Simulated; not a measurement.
The (111) surface of tetragonal HfO2 (a metastable polymorph) in its 1x1 cell (cut with top plane Hf, bottom plane Hf), relaxed from an ideal cut (the real face may reconstruct), outermost plane spacing 0.44 Å in the ideal cut (one of several cuts of this face), with 1 Hf a cell over the bulk's ratio (in the relaxation 4 Hf–O bonds broke; O ended outermost)

Level of theory: PBE (plane waves to 420 eV, PAW).

Slab: 31 atoms, Hf11O20, 11.5 Å thick at the start; k 6x5x1, smearing 0.025 eV, dipole-corrected; all atoms relaxed; no symmetry held; no spin, no spin-orbit, no U.

```yaml
ionisation potential (bulk valence edge below the top vacuum level): 6.97 eV
electron affinity (the ionisation potential less the bulk band gap): 2.30 eV
gap_of_the_slab_on_its_k_mesh: 1.90 eV
highest_filled_level_below_the_top_vacuum_level: 4.40 eV
energy_released_by_relaxation: 6.41 eV
cost: very roughly 2.3 core-hours
```
